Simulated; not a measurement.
MgSe under load (space group Immm), r2SCAN with spin-orbit coupling, rigid bands. Condition of this run: uniaxial stress along [110] of 1 GPa (compression positive) (the target of the relaxation). Band gap 2.31 eV, N_c = 1.13e19 cm⁻³ and N_v = 2.39e19 cm⁻³ at 300 K, conductivity masses along z (a = (-0.01, 2.73, 2.74) Å; b = (2.73, -0.01, 2.74) Å; c = (2.71, 2.71, 0.00) Å) of 0.284 mₑ (electrons) and 0.944 mₑ (holes). Take k_BT = 0.02585 eV.

Problem. A film of it is 5 nm thick, with its normal along the direction named. Estimate the confinement energies in an infinite well.

Solution. ħ²π²/(2m t²) = 0.376 eV·nm²/(m/mₑ × t²) gives 53.0 meV for electrons and 15.9 meV for holes, so the gap would widen to about 2.38 eV. Finite barriers and nonparabolic bands lower this, and with several valleys or bands the heaviest mass along the normal sets the lowest level, not this average.

Problem. What built-in voltage has an abrupt junction with N_A = 1e17 and N_D = 1e18 cm⁻³, all dopants ionised?

Solution. V_bi = E_g/e − (k_BT/e) ln(N_c N_v/(N_A N_D)) = 2.31 − 0.02585 × 7.90 = 2.11 V, for the computed gap.

Problem. What thermal injection velocity √(2k_BT/πm) limits a ballistic channel along the direction named?

Solution. 1.01e7 cm/s for electrons and 5.54e6 cm/s for holes, a ratio of √(m_h/m_e) = 1.82, for dilute carriers.

Rigid bands with the computed gap; masses take one relaxation time for all states.
